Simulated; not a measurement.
```xyz
9
Lattice="2.9195 0.0000 0.0000 -1.4598 2.5284 0.0000 0.0000 0.0000 21.9302" Properties=species:S:1:pos:R:3 pbc="T T T"
Au     0.0000     0.0000     0.0036
Au     0.0000     3.3712     2.4367
Au     0.0000     1.6856     4.8697
Au     0.0000     3.3712     7.3137
Au     0.0000     1.6856     9.7467
Au     0.0000     0.0000    12.1798
Au     0.0000     1.6856    14.6237
Au     0.0000     0.0000    17.0568
Au     0.0000     3.3712    19.4898
```

Calculation: PBE (plane waves to 420 eV, PAW). Spin–orbit coupling is left out. Its k-point mesh 27×27×5, Fermi–Dirac width 0.1 eV.

Task: Which polytype is this, and how does it compare with the cubic form?

Result: Au 9R (hch), stacking ACBCBABAC, hexagonality 67 %, space group R-3m (a stacking that need not occur in nature); +3 meV/atom against 3C, layer spacing over a = 0.8346 (ideal 0.8165).
